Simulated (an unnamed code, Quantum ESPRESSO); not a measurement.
## One structure in several programs: LaAl₃Cu (I4mm, 5 atoms in the cell)

Self-consistent single point.

```
CELL_PARAMETERS angstrom
     -2.08921     2.08921     5.20777
      2.08921    -2.08921     5.20777
      2.08921     2.08921    -5.20777
ATOMIC_POSITIONS crystal
  La 0.99719 0.99719 0.00000
  Al 0.40289 0.40289 0.00000
  Al 0.24655 0.74655 0.50000
  Al 0.74655 0.24655 0.50000
  Cu 0.63082 0.63082 0.00000
```

Shared settings, as the unnamed code writes them: kpoints.mp_grid.grid = 5 5 5; scf.occupations.method = fermi_dirac; scf.occupations.width = 0.0073 Ry. Potentials and cutoffs stand in the table.

```
code                                                            model  pressure (GPa)  largest force (eV/Å)   cutoff
----------------  ---------------------------------------------------  --------------  --------------------  -------
unnamed                           LDA (PW92), PAW files made with PBE            2.60                 0.171  default
Quantum ESPRESSO  LDA (PZ), GBRV 1.5 ultrasoft (LDA) pseudopotentials            2.41                 0.139    50 Ry
```

Size of the force on each atom (eV/Å): Sizes of forces hide their directions.

```tsv
code	La1	Al2	Al3	Al4	Cu5
unnamed code	0.058	0.171	0.080	0.080	0.069
Quantum ESPRESSO	0.060	0.139	0.061	0.061	0.076
```

On the unnamed code's run: spin polarisation is off.

The spread over the programs that give each value: pressure within 0.19 GPa; largest force within 0.032 eV/Å.

The unnamed code's pressure is given at a fixed set of plane waves, as the other plane-wave codes print theirs. The same LDA comes in different parametrisations, which differ slightly.

On the base mesh (8 8 8) the same programs gave: the unnamed code pressure 2.63 GPa; Quantum ESPRESSO pressure 2.44 GPa. The force on La is only 0.021 eV/Å there in both programs, so the 5 5 5 mesh is too coarse for the small forces above, even where the programs agree.

The starting cell comes from a database of computed structures (which also holds hypothetical and non-ambient phases and stackings), without a prior relaxation at this level. Its lattice was rescaled by a random factor within 2.5 % of one.

Left out of this page: Elk (not drawn, or without a comparable value).

Keys are those of the unnamed code.
